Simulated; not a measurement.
Base system: CrCuO2 (space group R-3m, No. 166; a = 2.964 Å, c = 16.920 Å (hexagonal axes); ferromagnetic).

Computed with plane-wave PAW DFT at the PBEsol level (unnamed code 420 eV), no spin-orbit coupling.

One change was made to it. Results:

```json
[
 {"quantity": "band gap", "base": "0.92 eV", "after": "zero"},
 {"quantity": "c/a ratio", "base": "5.709", "after": "7.431"},
 {"quantity": "lattice parameter a", "base": "2.964 Å", "after": "3.108 Å"},
 {"quantity": "largest site moment", "base": "2.38 μB", "after": "3.11 μB"},
 {"quantity": "magnetic state", "base": "ferromagnetic", "after": "ferromagnetic"}
]
```

Problem. What was done to the base?
(A) Cu → V
(B) Cu → Ag
(C) O → F

Solution. C, O → F. For comparison, the lattice parameter a in the other runs: Cu → Ag gives 2.966 Å; Cu → V gives 2.913 Å.

Whether these cells are dynamically stable was not tested. As relaxed here, CrCuF2 is a hypothetical phase, not in the database extracts checked. Seeded moments were not kept for Cu → V. No Hubbard U is applied and the magnetic state is the run's own (CrCuF2 ferromagnetic; CrCuO2 ferromagnetic; CrAgO2 ferromagnetic; VCrO2 ferrimagnetic); small cells can't hold the antiferromagnetic order that many such compounds have, so gaps and moments can be off. A gap here joins edges of opposite spin (a spin-flip gap). CrCuF2 changed shape or symmetry markedly on relaxing and may have left the parent's structure type. The zero or small gap of CrAgO2 can change with the level of theory.
